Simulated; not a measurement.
Zincblende BN (strained along [111], which lowers its symmetry to R3m), r2SCAN, rigid bands: Condition of this run: biaxial stress in (111) of 18 GPa (compression positive) (the target of the relaxation). band gap 4.99 eV, N_c = 2.10e19 cm⁻³ and N_v = 4.86e19 cm⁻³ at 300 K, conductivity masses of 0.377 mₑ (electrons) and 0.650 mₑ (holes). Take k_BT = 0.02585 eV.

Q: A film of it is 8 nm thick. Estimate the confinement energies in an infinite well.

A: ħ²π²/(2m t²) = 0.376 eV·nm²/(m/mₑ × t²) gives 15.6 meV for electrons and 9.04 meV for holes, so the gap would widen to about 5.01 eV. Finite barriers and nonparabolic bands lower this, and with several valleys or bands the heaviest mass along the normal sets the lowest level, not this average.

Q: What thermal injection velocity √(2k_BT/πm) limits a ballistic channel?

A: 8.76e6 cm/s for electrons and 6.67e6 cm/s for holes, a ratio of √(m_h/m_e) = 1.31, for dilute carriers.

Q: Find the intrinsic carrier density and the intrinsic Fermi level.

A: n_i = √(N_c N_v) exp(−E_g/2k_BT) = 3.9e-23 cm⁻³. The level lies (k_BT/2) ln(N_v/N_c) = 11 meV from mid-gap (positive towards the conduction band). Each 0.1 eV added to the gap lowers n_i by a factor of 6.9.

Rigid, parabolic bands with the computed gap; masses take one relaxation time for all states. Spin-orbit coupling is left out. Geometry: cell and atoms relaxed with PBEsol.
